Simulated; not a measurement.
Brucite Mg(OH)2 (model structure), treated with r²SCAN+rVV10 (PAW).

Rigid layers of the crystal as relaxed at this level are moved apart or together:

```tsv
run	k mesh	layer repeat (Å)	energy against free layers (meV/Å²)	gap on the mesh (eV)
1	12×12×8	4.47	-33.87	5.476
2	12×12×8	4.62	-35.21	5.239
3	12×12×8	4.77	-34.03	4.997
4	12×12×8	4.97	-30.44	4.684
5	12×12×6	5.27	-23.78	4.266
6	12×12×6	5.77	-14.28	3.758
7	12×12×6	6.77	-4.88	3.355
8	12×12×4	8.77	-0.92	3.544
```

The lowest energy of these points lies at a layer repeat of 4.62 Å.

A model structure was made by putting elements into a prototype or built by hand; here it ended with the formula and space group of a phase in our tables.
